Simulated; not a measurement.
The reference is CdTe in the rock salt structure (space group Fm-3m, No. 225; a = 6.127 Å; relaxed with 0.1 eV smearing). Axes: x, y, z lie along the cube axes.

All numbers come from DFT with PBE, PAW potentials and a 420 eV plane-wave cutoff, without spin-orbit coupling.

Strains are applied to the cell and any free atomic positions relax; under biaxial strain the out-of-plane vector relaxes too.

One change was made to it. Results:

```json
[
 {"quantity": "energy relative to the base (free energy F)", "base": "0 meV/atom", "after": "+20 meV/atom"},
 {"quantity": "pressure (mean of the normal stresses, compression positive)", "base": "0.0 GPa", "after": "2.7 GPa"},
 {"quantity": "shortest interatomic distance", "base": "3.063 Å", "after": "2.921 Å"}
]
```

Question: Name the change that was made.
(A) uniaxial strain ε_zz = −3.46 %
(B) uniaxial strain ε_zz = −4.66 %
(C) biaxial strain −0.26 %, plane normal [001], relaxed out of plane
(D) tensor shear ε_xy = −0.68 %
(E) biaxial strain −1.78 %, plane normal [111], relaxed out of plane

Answer: B, uniaxial strain ε_zz = −4.66 %. For comparison, the energy relative to the base in the other runs: biaxial strain −0.26 %, plane normal [001], relaxed out of plane gives +0.1 meV/atom; biaxial strain −1.78 %, plane normal [111], relaxed out of plane gives +3.8 meV/atom; tensor shear ε_xy = −0.68 % gives +0.3 meV/atom; uniaxial strain ε_zz = −3.46 % gives +10 meV/atom.

Stability against distortions was not tested. All final runs are without spin polarisation. This is not the structure that CdTe has at room temperature and ambient pressure.
